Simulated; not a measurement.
Consider InHO2 (space group Pnnm, No. 58; a = 4.521 Å, b = 5.282 Å, c = 3.287 Å; a cell from a computed database, its experimental status unchecked).

Levels (PAW): PBEsol (420 eV, without spin-orbit coupling); PBEsol+SOC (420 eV, spin-orbit coupling included).

The geometry is relaxed with PBEsol.

| Quantity | Result |
|---|---|
| PBEsol valence-band top at Γ | 0.00, -0.07, -0.21 eV |
| PBEsol lowest conduction level above the VBM at special points | Γ 1.98 eV; X 4.72 eV; Y 4.84 eV; S 5.76 eV |
| PBEsol gap character | direct at Γ |

### Question
How does going to PBEsol+SOC change the valence-band top at Γ, lowest conduction level above the VBM at special points and gap character?

### Answer
The valence-band top at Γ (three highest Kramers pairs, from the VBM) becomes 0.00, -0.08, -0.21 eV (PBEsol: 0.00, -0.07, -0.21 eV); the lowest conduction level above the VBM at special points stays Γ 1.98 eV; X 4.72 eV; Y 4.84 eV; S 5.76 eV; the gap character stays direct at Γ.

Single points use the geometry relaxed with PBEsol. Differences between runs with and without spin-orbit coupling are approximate. No phonon test of stability was made.
